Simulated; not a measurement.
Model: alpha-Al2O3(0001), fully hydroxylated, (sqrt3 x sqrt3)R30 cell, 3 oxygen layers, lowest OH layer fixed; cell 8.3 x 8.3 Å at 120°; about 4 Å thick over the host's atoms, 18 atoms held. Computed with PBE-D3(BJ) (plane waves to 420 eV, PAW). Sampling: 1x1x1 k points. The slab states were run without spin polarisation. No spin-orbit coupling. No Hubbard U. A thicker slab, a larger cell or a denser mesh can move such energies by a tenth of an eV or more. Energies are static: no zero-point or thermal part. Each state was relaxed from one prepared geometry.

One H2O a cell is brought to the surface left by an earlier step (WF6 exchanges a ligand with a surface O-H group and HF forms), after HF has left. Relaxed result near the molecule:

```
atom    x (Å)  y (Å)   z (Å)
-----  ------  -----  ------
O(0)   -6.442  5.466   6.146
O(1)   -1.788  2.888   6.132
O(2)   -4.114  6.970   6.185
O(3)   -4.109  4.339   6.809
O(4)   -6.372  8.316   6.123
O(6)   -1.679  5.418   6.084
O(7)   -4.050  1.297   6.169
O(8)   -6.482  2.814   6.164
H(48)  -6.414  5.443   7.113
H(50)  -3.141  6.981   6.257
H(52)  -6.170  8.369   7.092
H(54)  -1.661  5.082   6.992
H(55)  -4.615  2.088   6.194
H(56)  -6.565  2.888   7.125
W(a0)  -4.052  4.205   8.596
F(a2)  -4.114  4.313  10.491
F(a3)  -5.530  2.995   8.714
F(a4)  -2.587  5.371   8.723
F(a5)  -5.351  5.611   8.722
F(a6)  -2.954  2.719   8.731
O(d0)  -6.212  8.405   8.810
H(d1)  -5.734  7.607   9.097
H(d2)  -5.695  9.158   9.142
```

Question: What is the adsorption energy against the free H2O and the slab before, and how much of it is dispersion?

Answer: -0.60 eV (negative: bound); the D3 term gives -0.16 eV of it. Its closest contacts to the rest of the cell: O(d0)...H(52) 1.72 Å, H(d1)...F(a5) 2.07 Å, H(d2)...F(a3) 2.16 Å.
